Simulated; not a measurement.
## KNbO3: biaxial strain +0.66 %, plane normal [001], relaxed out of plane

The parent structure is KNbO3 in the cubic perovskite structure (space group Pm-3m, No. 221; a = 3.996 Å). Axes: x, y, z lie along the cube axes.

Now apply this change: tensile biaxial strain of 0.66 % in the plane normal to [001], as in epitaxy on a mismatched substrate; the out-of-plane cell vector and the atoms relax.

All numbers come from r2SCAN/PAW, no SOC. Γ-centred 8×8×8 mesh, Fermi–Dirac width 0.05 eV.

```tsv
quantity	base	changed	shift
volume per atom	12.76 Å³	12.90 Å³	+0.14 Å³
space group	Pm-3m (No. 221)	P4/mmm (No. 123)	–
shortest interatomic distance	1.998 Å	1.993 Å	-0.005 Å
energy relative to the base (free energy F)	0 meV/atom	+1.6 meV/atom	+1.6 meV/atom
pressure (mean of the normal stresses, compression positive)	0.01 GPa	-2.01 GPa	-2.011 GPa
band gap	1.95 eV	1.91 eV	-0.04 eV
gap character	–	indirect, A → Γ	–
smallest direct gap	2.63 eV	2.60 eV	-0.03 eV
out-of-plane strain	–	-0.25 %	–
mean in-plane stress (compression positive)	–	-3.0 GPa	–
```

Final structure (turned so that z lies along the plane normal):

```xyz
5
Lattice="4.0226 0.0000 0.0000 0.0000 4.0226 0.0000 0.0000 0.0000 3.9864" Properties=species:S:1:pos:R:3 pbc="T T T"
K      0.0000     0.0000     0.0000
Nb     2.0113     2.0113     1.9932
O      0.0000     2.0113     1.9932
O      2.0113     2.0113     0.0000
O      2.0113     0.0000     1.9932
```

Stability against distortions was not tested. Many cubic perovskites are stable only at high temperature; tilts and polar distortions were not tested. This is not the structure that KNbO3 has at room temperature and ambient pressure. k-point labels follow each cell's own Brillouin zone.
